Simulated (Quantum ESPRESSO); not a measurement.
Output of a Quantum ESPRESSO run (abridged):

```
     Message from routine setup:
     using ibrav=0 with symmetry is DISCOURAGED, use correct ibrav instead
     G-vector sticks info
     --------------------
     sticks:   dense  smooth     PW     G-vecs:    dense   smooth      PW
     Sum         761     377    121                15895     5575    1021

     bravais-lattice index     =            0
     lattice parameter (alat)  =       5.4831  a.u.
     unit-cell volume          =     164.8473 (a.u.)^3
     number of atoms/cell      =            2
     number of atomic types    =            2
     number of electrons       =        20.00
     number of Kohn-Sham states=           14
     kinetic-energy cutoff     =      40.0000  Ry
     charge density cutoff     =     320.0000  Ry
     scf convergence threshold =      1.0E-10
     mixing beta               =       0.7000
     number of iterations used =            8  plain     mixing
     Exchange-correlation= SLA  PZ   NOGX NOGC
                           (   1   1   0   0   0   0   0)

     crystal axes: (cart. coord. in units of alat)
               a(1) = (   1.000000   0.000000   0.000000 )
               a(2) = (   0.000000   1.000000   0.000000 )
               a(3) = (   0.000000   0.000000   1.000000 )

     reciprocal axes: (cart. coord. in units 2 pi/alat)
               b(1) = (  1.000000  0.000000  0.000000 )
               b(2) = (  0.000000  1.000000  0.000000 )
               b(3) = (  0.000000  0.000000  1.000000 )

     ./si_lda_v1.uspp.F.UPF
     Pseudo is Ultrasoft + core correction, Zval =  4.0
     Using radial grid of  899 points,  6 beta functions with:
     Q(r) pseudized with  8 coefficients,  rinner =    0.900   0.900   0.900
                                                       0.900   0.900

     ./ru_lda_v1.2.uspp.F.UPF
     Pseudo is Ultrasoft + core correction, Zval = 16.0
     Using radial grid of  967 points,  6 beta functions with:
     Q(r) pseudized with  8 coefficients,  rinner =    1.300   1.300   1.300
                                                       1.300   1.300

     atomic species   valence    mass     pseudopotential
     Si                4.00    28.08500     Si( 1.00)
     Ru               16.00   101.07000     Ru( 1.00)

      8 Sym. Ops. (no inversion) found

   Cartesian axes

     site n.     atom                  positions (alat units)
         1        Si     tau(   1) = (   0.5000000   0.5000000   0.5172320  )
         2        Ru     tau(   2) = (   0.0000000   0.0000000   0.0000000  )

     number of k points=   126  Fermi-Dirac smearing, width (Ry)=  0.0073

     Number of k-points >= 100: set verbosity='high' to print them.

     Dense  grid:    15895 G-vectors     FFT dimensions: (  32,  32,  32)

     Smooth grid:     5575 G-vectors     FFT dimensions: (  24,  24,  24)

     Initial potential from superposition of free atoms

     starting charge      18.9994, renormalised to      20.0000

     negative rho (up, down):  7.197E-02 0.000E+00

     Self-consistent Calculation

     iteration #  1     ecut=    40.00 Ry     beta= 0.70
     Davidson diagonalization with overlap
     ethr =  1.00E-02,  avg # of iterations =  3.8

     negative rho (up, down):  7.163E-02 0.000E+00

     total energy              =    -203.02580167 Ry
     estimated scf accuracy    <       2.00789751 Ry

     iteration #  2     ecut=    40.00 Ry     beta= 0.70
     Davidson diagonalization with overlap
     ethr =  1.00E-02,  avg # of iterations =  2.1

     negative rho (up, down):  7.104E-02 0.000E+00

     total energy              =    -203.24867312 Ry
     estimated scf accuracy    <       5.77200158 Ry

     iteration #  3     ecut=    40.00 Ry     beta= 0.70
     Davidson diagonalization with overlap
     ethr =  1.00E-02,  avg # of iterations =  2.0

     negative rho (up, down):  7.005E-02 0.000E+00

     total energy              =    -204.16839017 Ry
     estimated scf accuracy    <       0.01074262 Ry

   [... 6 blocks of this kind left out ...]

     iteration # 10     ecut=    40.00 Ry     beta= 0.70
     Davidson diagonalization with overlap
     ethr =  2.88E-11,  avg # of iterations =  1.2

     negative rho (up, down):  7.079E-02 0.000E+00

     total energy              =    -204.17244863 Ry
     estimated scf accuracy    <          2.7E-09 Ry

     iteration # 11     ecut=    40.00 Ry     beta= 0.70
     Davidson diagonalization with overlap
     ethr =  1.34E-11,  avg # of iterations =  2.0

     negative rho (up, down):  7.079E-02 0.000E+00

     End of self-consistent calculation

     Number of k-points >= 100: set verbosity='high' to print the bands.

     the Fermi energy is    19.9910 ev

!    total energy              =    -204.17244863 Ry
     estimated scf accuracy    <          2.0E-11 Ry
     smearing contrib. (-TS)   =      -0.00091092 Ry
     internal energy E=F+TS    =    -204.17153771 Ry

     The total energy is F=E-TS. E is the sum of the following terms:
     one-electron contribution =     -55.12738778 Ry
     hartree contribution      =      40.83801849 Ry
     xc contribution           =     -30.42657880 Ry
     ewald contribution        =    -159.45558962 Ry

     convergence has been achieved in  11 iterations

     negative rho (up, down):  7.079E-02 0.000E+00

     Forces acting on atoms (cartesian axes, Ry/au):

     atom    1 type  1   force =     0.00000000    0.00000000   -0.00876449
     atom    2 type  2   force =     0.00000000    0.00000000    0.00876449

     Total force =     0.012395     Total SCF correction =     0.000002

     negative rho (up, down):  7.079E-02 0.000E+00
          total   stress  (Ry/bohr**3)                   (kbar)     P=      -20.14
  -0.00013606   0.00000000   0.00000000          -20.02        0.00        0.00
   0.00000000  -0.00013606   0.00000000            0.00      -20.02        0.00
   0.00000000   0.00000000  -0.00013867            0.00        0.00      -20.40

   JOB DONE.
```

Q: Reconstruct the input of this run.

A: Other spellings and defaults could give the same log, and not every line can be read from it. The input that was run (DFT, LDA (PZ), plane waves, GBRV 1.5 ultrasoft (LDA) pseudopotentials):

```fortran
&CONTROL
    calculation = 'scf',
    prefix = 'scf',
    outdir = './tmp',
    pseudo_dir = './',
    tprnfor = .true.,
    tstress = .true.,
/
&SYSTEM
    ibrav = 0,
    nat = 2,
    ntyp = 2,
    ecutwfc = 40,
    ecutrho = 320,
    occupations = 'smearing',
    smearing = 'fermi-dirac',
    degauss = 0.0073499,
/
&ELECTRONS
    conv_thr = 1.0d-10,
/
ATOMIC_SPECIES
Si    28.0850  si_lda_v1.uspp.F.UPF
Ru   101.0700  ru_lda_v1.2.uspp.F.UPF
CELL_PARAMETERS {angstrom}
   2.901539000     0.000000000     0.000000000
   0.000000000     2.901539000     0.000000000
   0.000000000     0.000000000     2.901539000
ATOMIC_POSITIONS {crystal}
Si    0.500000000    0.500000000    0.517232000
Ru    0.000000000    0.000000000    0.000000000
K_POINTS {automatic}
11 11 11  0 0 0
```

The starting cell comes from a database of computed structures (which also holds hypothetical and non-ambient phases and stackings), without a prior relaxation at this level. Its lattice was rescaled by up to half a per cent. One atom was moved a little off its site on purpose. Spin polarisation is off.
